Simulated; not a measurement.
Start from a 24-atom supercell of PtS2 in the CdI2 type structure (space group P-3m1, No. 164; a = 3.5593 Å, c = 4.3847 Å; layered, but at this level of theory the layers sit much closer together than in the real crystal) at its relaxed geometry.

The values are results of PBEsol-D3(BJ)/PAW, no spin-orbit coupling, not measurements.

For the base:

```
Property    Value
--------  -------
Pressure  0.0 GPa
```

Now apply this change: one S atom is replaced by Pt, atoms relaxed at fixed cell, starting from a slightly rattled geometry.

Question: How does this affect the largest displacement of a host atom from its site in the perfect cell, shift of the substituted atom off its lattice site and pressure?

Answer: The largest displacement of a host atom from its site in the perfect cell is 0.29 Å; the shift of the substituted atom off its lattice site comes out as 0.35 Å; the pressure is nearly the same (-0.1 GPa, against 0.0 GPa in the base).

In so small a cell the defect repeats every few ångströms: this is an ordered compound, not a dilute defect. All final runs are without spin polarisation. The defect cell is not spin-polarised.
